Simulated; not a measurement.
# Effect of pressure 5 GPa on Mg2Sn

The parent structure is Mg$_{2}$Sn in the cubic Laves (MgCu2 type) structure (space group Fd-3m, No. 227; a = 8.2382 Å). This is a hypothetical structure for the compound: real Mg$_{2}$Sn at ambient pressure has the antifluorite structure (Fm-3m) and is a narrow-gap semiconductor, so the values below, the zero gap among them, hold for the Laves cell only.

One thing is altered: cell and atoms relaxed at a pressure of 5 GPa.

Level of theory: PBEsol, PAW, cutoff 420 eV, spin-orbit coupling left out. Γ-centred 10×10×10 mesh, Fermi–Dirac width 0.05 eV.

The volume per atom falls by 2.181 Å³, from 23.30 Å³ to 21.11 Å³ and the density grows by 0.41 g/cm³, from 3.98 g/cm³ to 4.39 g/cm³. The lattice parameter a drops by 0.2656 Å (8.238 Å → 7.973 Å) and the shortest interatomic distance falls by 0.094 Å to 2.819 Å. The enthalpy H = E + PV relative to the base's energy comes out as +0.69 eV/atom and the band gap stays zero.

Final structure:

```yaml
crystal:
  lattice:
    - [0.00000, 3.98630, 3.98630]
    - [3.98630, 0.00000, 3.98630]
    - [3.98630, 3.98630, 0.00000]
  atoms:
    - { symbol: Sn, position: [0.00000, 0.00000, 0.00000] }
    - { symbol: Sn, position: [0.25000, 0.25000, 0.25000] }
    - { symbol: Mg, position: [0.62500, 0.62500, 0.62500] }
    - { symbol: Mg, position: [0.12500, 0.62500, 0.62500] }
    - { symbol: Mg, position: [0.62500, 0.62500, 0.12500] }
    - { symbol: Mg, position: [0.62500, 0.12500, 0.62500] }
```

Cost of the whole job for the changed cell (relaxation, final SCF and bands): around 70 core-seconds (rough).

Load acts through the strain it causes; cell and atoms are relaxed under it. No phonon test of stability was made. No other phases were tried under pressure.
